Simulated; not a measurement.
Consider interstitial K in bixbyite In2O3, charge state +1. The step: several atoms move together, K the farthest; the atom moves 3.21 Å along (-0.18, -0.18, -0.18) of the unit cell; the moving atom starts with neighbours 3 In at 2.70, In at 2.99; 3 O at 2.43, 3 O at 2.63 Å and ends with 3 In at 2.70, In at 2.99; 3 O at 2.43, 3 O at 2.63 Å. DFT values are from the program (plane-wave PAW, 420 eV unless said) in a cell of 80 host sites, spin-restricted, static, with no finite-size correction. The charge state is imposed; whether it is stable for some Fermi level was not computed. Sites that were not tried may lie lower. For the PBE band: the program found a first-order saddle point.

```json
[
 {"Level": "CHGNet universal potential (has no charge state), its own band", "Forward barrier (eV)": "0.51", "Cost of the band or of the saddle's single point": "-"},
 {"Level": "PBE, one k-point at (0.250, 0.250, 0.250), band relaxed", "Forward barrier (eV)": "0.35", "Cost of the band or of the saddle's single point": "very roughly 90 core-minutes"},
 {"Level": "PBE, a 2×2×2 k-point mesh shifted by half a step, same geometries", "Forward barrier (eV)": "0.35", "Cost of the band or of the saddle's single point": "very roughly 8 core-minutes"},
 {"Level": "r2SCAN at 500 eV, one k-point at (0.250, 0.250, 0.250), same geometries", "Forward barrier (eV)": "…", "Cost of the band or of the saddle's single point": "about 4 core-minutes (a rough figure)"}
]
```

Q: Some entries are withheld; supply them.

A: 
- r2SCAN at 500 eV, one k-point at (0.250, 0.250, 0.250), same geometries, Forward barrier (eV): 0.39

The program is a first-principles code.
